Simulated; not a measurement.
Consider KZnF3 in the cubic perovskite structure (space group Pm-3m, No. 221; a = 4.052 Å). Axes: x, y, z lie along the cube axes.

The values are results of PBEsol, no SOC, not measurements.

Strains are applied to the cell and any free atomic positions relax; under biaxial strain the out-of-plane vector relaxes too.

One change was made to it. Results:

The energy grows by 1.9 meV/atom; the shortest interatomic distance falls by 0.024 Å (2.026 Å → 2.002 Å).

### Question
What was done to the base?
A. biaxial strain −1.20 %, plane normal [001], relaxed out of plane
B. biaxial strain −0.60 %, plane normal [001], relaxed out of plane
C. biaxial strain −2.40 %, plane normal [001], relaxed out of plane
D. biaxial strain −1.80 %, plane normal [001], relaxed out of plane

### Answer
A, biaxial strain −1.20 %, plane normal [001], relaxed out of plane. For comparison, the energy relative to the base in the other runs: biaxial strain −1.80 %, plane normal [001], relaxed out of plane gives +4.3 meV/atom; biaxial strain −0.60 %, plane normal [001], relaxed out of plane gives +0.5 meV/atom; biaxial strain −2.40 %, plane normal [001], relaxed out of plane gives +7.8 meV/atom.

No phonon test of stability was made. Many cubic perovskites are stable only at high temperature; tilts and polar distortions were not tested.
